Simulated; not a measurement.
Start of a relaxation of (BN)4/(BeO)4 wurtzite (10-10) superlattice on BeO (BN held in this type, which need not be the stable form):

```yaml
crystal:
  lattice:
    - [2.71182, 0.00000, 0.00000]
    - [0.00000, 4.40451, 0.00000]
    - [0.00000, 0.00000, 17.96110]
  atoms:
    - { symbol: B, position: [0.00000, 0.00000, 0.00000] }
    - { symbol: N, position: [0.00000, 0.37600, 0.00000] }
    - { symbol: B, position: [0.50000, 0.50000, 0.03975] }
    - { symbol: N, position: [0.50000, 0.87600, 0.03975] }
    - { symbol: B, position: [0.50000, 0.00000, 0.11925] }
    - { symbol: N, position: [0.50000, 0.37600, 0.11925] }
    - { symbol: B, position: [0.00000, 0.50000, 0.15899] }
    - { symbol: N, position: [0.00000, 0.87600, 0.15899] }
    - { symbol: B, position: [0.00000, 0.00000, 0.23849] }
    - { symbol: N, position: [0.00000, 0.37600, 0.23849] }
    - { symbol: B, position: [0.50000, 0.50000, 0.27824] }
    - { symbol: N, position: [0.50000, 0.87600, 0.27824] }
    - { symbol: B, position: [0.50000, 0.00000, 0.35774] }
    - { symbol: N, position: [0.50000, 0.37600, 0.35774] }
    - { symbol: B, position: [0.00000, 0.50000, 0.39749] }
    - { symbol: N, position: [0.00000, 0.87600, 0.39749] }
    - { symbol: Be, position: [0.00000, 0.00000, 0.48082] }
    - { symbol: O, position: [0.00000, 0.37600, 0.48082] }
    - { symbol: Be, position: [0.50000, 0.50000, 0.52440] }
    - { symbol: O, position: [0.50000, 0.87600, 0.52440] }
    - { symbol: Be, position: [0.50000, 0.00000, 0.61157] }
    - { symbol: O, position: [0.50000, 0.37600, 0.61157] }
    - { symbol: Be, position: [0.00000, 0.50000, 0.65516] }
    - { symbol: O, position: [0.00000, 0.87600, 0.65516] }
    - { symbol: Be, position: [0.00000, 0.00000, 0.74233] }
    - { symbol: O, position: [0.00000, 0.37600, 0.74233] }
    - { symbol: Be, position: [0.50000, 0.50000, 0.78591] }
    - { symbol: O, position: [0.50000, 0.87600, 0.78591] }
    - { symbol: Be, position: [0.50000, 0.00000, 0.87308] }
    - { symbol: O, position: [0.50000, 0.37600, 0.87308] }
    - { symbol: Be, position: [0.00000, 0.50000, 0.91667] }
    - { symbol: O, position: [0.00000, 0.87600, 0.91667] }
```

These are PBE (plane waves to 420 eV, PAW) values and carry that method's errors. Scalar-relativistic, without spin–orbit coupling. Its k-point mesh 9×6×2, Fermi–Dirac width 0.01 eV.

Held fixed: cell quantities a, b, angles; free forces relaxed under 0.02 eV/Å.

What does it relax into, and how much energy is released?

The energy falls by 0.532 eV, and the end has space group Pmc2_1, which the start had and the run cannot lower.

```yaml
crystal:
  lattice:
    - [2.71182, 0.00000, 0.00000]
    - [0.00000, 4.40451, 0.00000]
    - [0.00000, 0.00000, 18.18164]
  atoms:
    - { symbol: B, position: [0.00000, 0.00144, 0.99918] }
    - { symbol: N, position: [0.00000, 0.35960, 0.00070] }
    - { symbol: B, position: [0.50000, 0.48533, 0.03846] }
    - { symbol: N, position: [0.50000, 0.86570, 0.03605] }
    - { symbol: B, position: [0.50000, 0.99054, 0.11791] }
    - { symbol: N, position: [0.50000, 0.36600, 0.11990] }
    - { symbol: B, position: [0.00000, 0.48931, 0.15924] }
    - { symbol: N, position: [0.00000, 0.86590, 0.15735] }
    - { symbol: B, position: [0.00000, 0.98931, 0.23824] }
    - { symbol: N, position: [0.00000, 0.36590, 0.24013] }
    - { symbol: B, position: [0.50000, 0.49054, 0.27957] }
    - { symbol: N, position: [0.50000, 0.86600, 0.27758] }
    - { symbol: B, position: [0.50000, 0.98533, 0.35903] }
    - { symbol: N, position: [0.50000, 0.36570, 0.36144] }
    - { symbol: B, position: [0.00000, 0.50144, 0.39831] }
    - { symbol: N, position: [0.00000, 0.85960, 0.39679] }
    - { symbol: Be, position: [0.00000, 0.99873, 0.48287] }
    - { symbol: O, position: [0.00000, 0.38863, 0.48078] }
    - { symbol: Be, position: [0.50000, 0.51297, 0.52569] }
    - { symbol: O, position: [0.50000, 0.88725, 0.52827] }
    - { symbol: Be, position: [0.50000, 0.00977, 0.61310] }
    - { symbol: O, position: [0.50000, 0.38806, 0.61140] }
    - { symbol: Be, position: [0.00000, 0.51067, 0.65513] }
    - { symbol: O, position: [0.00000, 0.88811, 0.65655] }
    - { symbol: Be, position: [0.00000, 0.01067, 0.74235] }
    - { symbol: O, position: [0.00000, 0.38811, 0.74094] }
    - { symbol: Be, position: [0.50000, 0.50977, 0.78439] }
    - { symbol: O, position: [0.50000, 0.88806, 0.78609] }
    - { symbol: Be, position: [0.50000, 0.01297, 0.87180] }
    - { symbol: O, position: [0.50000, 0.38725, 0.86921] }
    - { symbol: Be, position: [0.00000, 0.49873, 0.91462] }
    - { symbol: O, position: [0.00000, 0.88863, 0.91670] }
```
